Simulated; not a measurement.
CH3OH on Si(100) with buckled dimers

Surface: Si(100) surface of dimers buckled in the p(2x2) pattern, one row of 4 dimers, 5 layers, bottom layer H-capped and fixed; cell 7.7 x 15.3 Å; about 6 Å thick over the host's atoms, 24 atoms held; the lower dihydride is canted and the layers over it are shifted sideways by a few tenths of an Å, alike in all states. All values below come from PBE-D3(BJ) (plane waves to 420 eV, PAW). Sampling: 2x1x1 k points. The slab states were run without spin polarisation. Slab thickness, cell and mesh are as stated and are not converged limits. Each barrier is the saddle point's height over the relaxed start (climbing-image NEB, finished by a saddle search where needed); no vibrational corrections are included. The saddle order is not shown. The ends were relaxed from one prepared geometry each.

```tsv
step	adsorption (eV)	barrier (eV)	reaction energy (eV)	product desorption (eV)	outcome
CH3OH dissociates at its O-H bond, O on Si and H on Si (intradimer)	-1.03	0.38	-1.40	-	single barrier
the adsorbed H takes a C ligand off the fragment of CH3OH and the pair desorbs, starting from the product of an earlier step (CH3OH dissociates at its O-H bond, O on Si and H on Si (intradimer))	-	1.96	1.19	0.32	single barrier
```

Negative energies mean that energy is released. Adsorption energies are against the free molecule and the surface state that the step starts from.
